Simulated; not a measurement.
Do energy and pressure agree? Two volumes of Ge (R-3m, 2 atoms in the cell)

```
Ge
1.0
    0.00000     2.84314     2.84314
    2.84314     0.00000     2.84314
    2.84314     2.84314     0.00000
Ge
2
Direct
  0.00508   0.00508   0.00508
  0.25000   0.25000   0.25000
```

Method: PBE (plane waves, PAW).

Settings: basis.ecutwfc = 1010 eV; kpoints.mp_grid.grid = 8 8 8; hamiltonian.xc = pbe; hamiltonian.pseudopotentials = {kind: paw} (the program's default PAW files); scf.occupations.method = fermi_dirac; scf.occupations.width = 0.01 eV. This cutoff ends a ladder whose last two steps agree within 1 meV/atom.

The second cell is the first with its lattice scaled by 0.98, at the same fractional positions.

The starting cell has typed, rounded lattice constants, without a prior relaxation at this level. Its lattice was rescaled by up to half a per cent. One atom was moved a little off its site on purpose. The program's pressure includes its estimate of the finite-basis (Pulay) stress.

| cell | volume (Å³/atom) | pressure (GPa) | F less the first cell's (meV/atom) |
|---|---|---|---|
| first | 22.9825 | 2.67 | 0.00 |
| second | 21.6309 | 7.51 | ? |

Estimate the energy of the second cell from the pressures, and the bulk modulus between the two volumes.

With P = −dF/dV, the trapezoid gives ΔF ≈ −(P₁ + P₂)/2 · ΔV = −(5.090 GPa) · (-1.3516 Å³) = 42.94 meV/atom (1 eV/Å³ = 160.22 GPa). The modulus at fixed fractional positions is B = −ΔP/Δln V = 80 GPa, a mean over the interval; zero pressure lies outside it, so this is not the modulus at equilibrium. P(V) is curved, so the trapezoid lies high by about |ΔV|³·B·(1 + B′)/(12·V̄²) = 1.03 meV/atom for an assumed B′ = 4, which leaves 41.91 meV/atom. The runs gave 41.70 meV/atom, a miss of 0.21 meV/atom. Cases were kept where this miss is small, so the page shows the method and is no test of it.

Left out of this page: 15 runs of the series outside the window shown, repeating another row's setting, or not comparable.

Keys are those of the program.
